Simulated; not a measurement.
Response to strain in HfB2

Base system: HfB$_{2}$ (space group P6/mmm, No. 191; a = 3.146 Å, c = 3.486 Å; relaxed with 0.1 eV smearing). Axes: x lies along a and z along c of the hexagonal cell.

Strains are applied to the cell and any free atomic positions relax; under biaxial strain the out-of-plane vector relaxes too; under stress the whole cell relaxes.

Method: PBE (PAW, no spin-orbit coupling).

Notes on the quantities. energy relative to the base: free energy F; pressure: mean of the normal stresses, compression positive.

| change | energy relative to the base | pressure | shortest interatomic distance |
|---|---|---|---|
| base | 0 meV/atom | 0.0 GPa | 1.816 Å |
| biaxial strain +4.12 %, plane normal [001], relaxed out of plane | – | -13.8 GPa | 1.891 Å |
| isotropic strain −1.42 % | … | 11.6 GPa | 1.790 Å |
| isotropic strain −0.64 % | … | 5.0 GPa | 1.805 Å |
| tensor shear ε_yz = +2.55 % | +21 meV/atom | 0.8 GPa | 1.815 Å |
| tensor shear ε_xz = +2.52 % | … | 0.8 GPa | 1.816 Å |
| uniaxial stress, 8 GPa tension along z | +5.2 meV/atom | – | … |

**Question.** What belongs in the blanks?

**Answer.** 
- isotropic strain −1.42 %, energy relative to the base: +15 meV/atom
- isotropic strain −0.64 %, energy relative to the base: +2.9 meV/atom
- tensor shear ε_xz = +2.52 %, energy relative to the base: +20 meV/atom
- uniaxial stress, 8 GPa tension along z, shortest interatomic distance: 1.810 Å

Stability under load was not tested beyond the relaxation. All final runs are without spin polarisation.
